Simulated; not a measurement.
How far PBE-D3(BJ) and PBEsol-D3(BJ) part for As, pressure −2 GPa

The parent structure is As in the A7 type structure (space group R-3m, No. 166; a = 3.7840 Å, c = 10.1065 Å (hexagonal axes); layered).

(Cell as relaxed with PBE-D3(BJ).)

Levels (PAW, earlier PAW set): PBE-D3(BJ) (420 eV, no spin-orbit coupling); PBEsol-D3(BJ) (420 eV, no spin-orbit coupling).

Each level relaxes its own structure.

| base | PBE-D3(BJ) | PBEsol-D3(BJ) |
|---|---|---|
| volume per atom | 20.89 Å³ | 19.75 Å³ |
| lattice parameter a | 3.784 Å | 3.746 Å |
| band gap | zero | zero |

Now apply this change: a negative pressure, −2 GPa.

| quantity | PBE-D3(BJ) | PBEsol-D3(BJ) |
|---|---|---|
| shortest interatomic distance | 2.546 Å | … |
| c/a ratio | 2.745 | … |

Q: Predict the PBEsol-D3(BJ) column.

A: 
- shortest interatomic distance, PBEsol-D3(BJ): 2.528 Å
- c/a ratio, PBEsol-D3(BJ): 2.644

PBE-D3(BJ)'s shortest interatomic distance lies 0.0187 Å above PBEsol-D3(BJ)'s (0.7 %); PBE-D3(BJ)'s c/a ratio lies 0.1005 above PBEsol-D3(BJ)'s. Neither level is exact; PBEsol-D3(BJ) is the comparison here, not a measurement.

The k-meshes differ: 11×11×11 with PBE-D3(BJ), 15×15×15 with PBEsol-D3(BJ). Load acts through the strain it causes; cell and atoms are relaxed under it. No phonon test of stability was made.
